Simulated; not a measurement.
## What tensor shear ε_xy = +2.00 % does to CdTe

The reference is CdTe in the zinc blende structure (space group F-43m, No. 216; a = 6.489 Å). Axes: x, y, z lie along the cube axes.

Modification: tensor shear ε_xy = +2.00 % (engineering shear γ = 0.0400); the atoms relax in the strained cell.

Calculations: DFT with PBEsol, PAW potentials and a 420 eV plane-wave cutoff, without spin-orbit coupling. Γ-centred 9×9×9 mesh, Fermi–Dirac width 0.05 eV.

The space group becomes Imm2 (No. 44) (base: F-43m (No. 216)) and the shortest interatomic distance shrinks by 0.0063 Å (2.810 Å → 2.803 Å). The energy rises by 3.4 meV/atom and the band gap decreases by 0.11 eV to 0.54 eV. The gap character remains direct at Γ and the valence-band top at Γ (three highest levels, from the VBM) becomes 0.00, -0.12, -0.21 eV (base: 0.00, 0.00, 0.00 eV). The valley order (the lowest conduction-band minima on the path, energy above the VBM, named in the base's zone) becomes Γ 0.54 eV; L along [1-1-1] 1.49 eV; L along [111] 1.76 eV (base: Γ 0.65 eV; L along ⟨111⟩ 1.74 eV) and the largest internal atomic displacement comes out as 0.026 Å. The stress (xx, yy, zz, yz, xz, xy; compression positive) is (0.01, 0.01, -0.01, 0.00, 0.00, -0.79) GPa.

With Te present, leaving out spin-orbit coupling can change the band edges. No phonon test of stability was made. Labels are those of the standard path for the cell's own space group.
